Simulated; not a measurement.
The reference is ZnS in the wurtzite structure (space group P6_3mc, No. 186; a = 3.8453 Å, c = 6.3052 Å). Axes: x lies along a and z along c of the hexagonal cell.

Calculations: PBE, PAW, 420 eV (without spin-orbit coupling).

Now apply this change: the cell is stretched by 1.80 % along x with no lateral relaxation, atoms relaxed at fixed cell.

Problem. Predict the stress tensor and what it implies for the stiffness.

Solution. Stress of the strained cell less that of the base (GPa, compression positive):
```
  -2.00    0.00    0.00
   0.00   -0.88    0.00
   0.00    0.00   -0.66
```

Then −Δσ_ii/ε with ε = 0.0180 gives secant stiffness values (nonlinear terms included at this strain): C11 ≈ 111 GPa, C12 ≈ 49 GPa and C13 ≈ 37 GPa.

No phonon test of stability was made.
